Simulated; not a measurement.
# Alloy series in KTaO3

Take KTaO₃ in the cubic perovskite structure (space group Pm-3m, No. 221; a = 3.990 Å) as the base.

The other end (x = 1) is KTaS$_{3}$ in the cubic perovskite structure (space group Pm-3m, No. 221; a hypothetical phase, not in the database extracts checked): 22.69 Å³/atom, gap zero; this end may not be an ambient phase.

S replaces a fraction x of O; each row is one arrangement (x, atoms in the cell, starting space group or random), relaxed in cell and positions and still in its starting space group, so distortions that lower the symmetry are left out.

Computed with DFT with r2SCAN, PAW potentials and a 500 eV plane-wave cutoff, no SOC.

Notes on the quantities. mixing energy: to 0.01 eV only: unlike meshes or grids; against an end that may be hypothetical.

```
change                          band gap  shortest interatomic distance  mixing energy
------------------------------  --------  -----------------------------  -------------
base                             2.63 eV                     3.770 bohr              –
x(S) = 0.167, 10 atoms, P4/mmm   1.50 eV                     3.729 bohr  +0.06 eV/atom
x(S) = 0.333, 10 atoms, Pmma        zero                     3.742 bohr  +0.08 eV/atom
x(S) = 0.333, 10 atoms, P4/mmm      zero                     3.625 bohr  +0.34 eV/atom
x(S) = 0.5, 10 atoms, Cmmm          zero                     3.732 bohr  +0.06 eV/atom
x(S) = 0.667, 10 atoms, Amm2     1.01 eV                     3.317 bohr  +0.07 eV/atom
x(S) = 0.667, 10 atoms, P4/mmm      zero                     4.231 bohr  +0.33 eV/atom
x(S) = 0.833, 10 atoms, Cmmm        zero                     3.659 bohr  +0.01 eV/atom
```

Each cell is one ordered arrangement of few atoms, which overstates ordering effects compared with a random alloy. With Ta present, leaving out spin-orbit coupling can change the band edges. No phonon test of stability was made. Ta⁵⁺ has no d electrons, so a zero gap here means that filled S 3p and empty Ta 5d bands overlap, which r2SCAN can overstate, since it tends to give gaps too small. The final runs are not spin-polarised. Under x(S) = 0.5, 10 atoms, Cmmm and x(S) = 0.667, 10 atoms, Amm2 the cell changed shape so far that it is another structure. Gaps under 0.05 eV, about the width of the smearing, are given as zero. The zero or small gap of KTaSO2, K2Ta2S3O3 and K2Ta2S5O can change with the level of theory.
